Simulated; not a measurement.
Worked calculations on one periodic cell of amorphous Si64: Si64, 64 atoms, volume 1306.8 Å³, made by a melt-quench on the CHGNet potential and relaxed with DFT. Level of theory: PBE, scalar-relativistic without spin-orbit coupling (plane waves to 420 eV, PAW). Sampling: a 2×2×2 Γ-centred mesh; Fermi-Dirac width 0.05 eV; no spin polarisation. The cell is small and was quenched far faster than a real film, so it is one sample of the glass.

### Question
What are its mass density and number density?

### Answer
Mass: 64 × 28.085 = 1797.4 u. With 1 u/Å³ = 1.66054 g/cm³ the density is 1797.4 × 1.66054 / 1306.8 = 2.28 g/cm³; the number density is 64 / 1306.8 = 0.0490 atoms/Å³.

Total energies at the same level (extrapolated to zero smearing): the glass cell -40670.095 eV at 0.2 GPa; silicon, relaxed, -1271.6196 eV for 2 atoms.

### Question
How much energy would crystallisation to that phase release at 0 K?

### Answer
Per atom: -40670.095/64 − (-1271.6196/2) = -635.4702 − (-635.8098) = +0.340 eV. A formula unit has 1 atom, so this is 0.340 eV, or 33 kJ/mol (1 eV = 96.485 kJ/mol). Slower cooling tends to lower it.

Cut-offs for bonds: Si-Si 2.70 Å. Counted neighbours: Si: 1 with 3, 56 with 4, 7 with 5.

### Question
Set the mean coordination against the 8 − N rule, and count mechanical constraints (r/2 for stretching, 2r − 3 for bending at each atom with r ≥ 2) against the 3 degrees of freedom.

### Answer
The rule gives (64 × 4)/64 = 4.00; the cell has 262/64 = 4.09. Summing the constraints over the counted atoms gives 463.0/64 = 7.23 per atom, so by this count the network is rigid and over-constrained. The count takes every angle as intact, which overstates rigidity where angles are soft (at bridging oxygen, at over-coordinated atoms).

The cell was scaled and its atoms relaxed again at each volume (one k-point at (1/4, 1/4, 1/4)): 1267.6 Å³, 1.46 GPa; 1306.8 Å³, 0.11 GPa; 1385.2 Å³, -2.62 GPa.

### Question
Estimate the bulk modulus over this range from B = −dP/d ln V.

### Answer
Between the ends: −(-2.62 − 1.46) / ln(1385.2/1267.6) = 46 GPa, a mean over the range at 0 K with the atoms relaxed.
